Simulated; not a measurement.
## FeSi, pressure series

Base system: FeSi (space group P2_13, No. 198; a = 4.431 Å; ferromagnetic).

Cell and atoms are relaxed at each pressure.

Calculations: r2SCAN (PAW, spin-orbit coupling left out).

```tsv
pressure (GPa)	volume per atom (Å³/atom)
0	10.877
1.8	?
4.2	10.684
9	10.486
18	10.163
30	9.796
```

Fit the third-order Birch–Murnaghan form P(V) = (3B₀/2)[(V₀/V)^(7/3) − (V₀/V)^(5/3)]·[1 + (3/4)(B₀′ − 4)((V₀/V)^(2/3) − 1)] (squares taken in P) to the rows shown and predict the withheld row.

Least squares on the printed values gives V₀ = 10.876 Å³/atom, B₀ = 229 GPa, B₀′ = 4.3; this predicts 10.792 Å³/atom, and the run gives 10.791 Å³/atom, in agreement.

The run gives a ferromagnetic metal with about 1.2 μB per Fe at zero pressure, whereas real FeSi is a narrow-gap semiconductor without magnetic order. The volumes and the fitted B₀ belong to this ferromagnetic state; a non-magnetic one was not compared. Load acts through the strain it causes; cell and atoms are relaxed under it. Stability against distortions was not tested. No other phases were tried under pressure.
